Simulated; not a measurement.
Troubleshooting the program: a failed run on a sheet of TaS2 (3 atoms in the cell). The aim is a self-consistent single point with DFT, LDA (PW92), plane waves, default PAW files made with PBE.

Cell that was meant: a = 3.5796 Å, b = 3.5796 Å, c = 16.9203 Å, α = 90.00°, β = 90.00°, γ = 120.00°.

Part of the input:

```yaml
  occupations:
    method: gaussian
    width: 0.2 eV
  max_iter: 4
output:
  forces: true
  eigenvalues: true
```

Log, with long lists cut:

```
SCF iter   1: F=—  HF=-11424.368234 eV  |F-HF|=—  |Δ(HF+E_count)|=         —  Δρ=4.75e-3  dr2=1.02e-1  ethr=1.77e-3  ⟨swp⟩=8.1  Hψ=1691  notcnv=0
all-band conjugate gradients solve this SCF's bands
preconditioner: auto → LDOS
SCF iter   2: F=—  HF=-11424.353133 eV  |F-HF|=—  |Δ(HF+E_count)|=   1.51e-2  Δρ=1.93e-3  dr2=8.95e-3  ethr=4.07e-4  ⟨swp⟩=6.6  Hψ=2188  notcnv=0
SCF iter   3: F=—  HF=-11424.352065 eV  |F-HF|=—  |Δ(HF+E_count)|=   1.07e-3  Δρ=5.06e-4  dr2=1.28e-3  ethr=3.58e-5  ⟨swp⟩=5.1  Hψ=1827  notcnv=0
SCF iter   4: F=—  HF=-11424.351901 eV  |F-HF|=—  |Δ(HF+E_count)|=   1.64e-4  Δρ=1.38e-4  dr2=6.66e-5  ethr=5.13e-6  ⟨swp⟩=3.4  Hψ=1594  notcnv=0
Error: did not converge after 4 iterations: dr2 = 6.66e-5 (threshold 1.00e-7), under the density mixer `msr1`, which `scf.mixing.algorithm: auto` chose by the deck's other keys (type `scf.mixing.algorithm: msr1` to keep it); raise `scf.max_iter`, which need not help a stalled SCF, or adjust the mixing (`scf.mixing`) or, under a smearing, its width (`scf.occupations.width`, in either direction: another width is another result); this SCF holds its density and magnetisation to the symmetry operations that it keeps, and cannot end on a state that breaks one of them: if the state sought breaks one, re-run with `crystal.symmetry.detect: false`, without `crystal.symmetry.time_reversal: [...]
```

Question: Diagnose the run.

Answer: The fault is an iteration limit that is too low. The loop is cut before its threshold is met, so whatever is printed at the end is not self-consistent. To fix it, raise the limit, or leave it to the default. The run ended unconverged after 4 iterations.

An input that runs soundly differs in these lines (not the only fix; some lines may just follow from the change or write a value another way):
```diff
-  max_iter: 4
```

With that input, the run converged in 7 iterations: free energy E − TS (on the zero of these files) -11424.3519 eV; Fermi level (on the code's own zero) -0.61 eV; pressure averaged over the cell with its vacuum -4.32 GPa; largest force (vector length) 0.782 eV/Å (DFT, LDA (PW92), plane waves, default PAW files made with PBE).

On the sound input: the starting cell was generated: these elements placed on a structure prototype, without a prior relaxation; it need not be a known phase or ordering of this composition. Its lattice was rescaled in the plane by a random factor within 2.5 % of one. Spin-orbit coupling is off. Spin polarisation is off; with an odd number of electrons in the cell that forces a metal, and a magnetic state may lie lower.

Keys are those of the program.
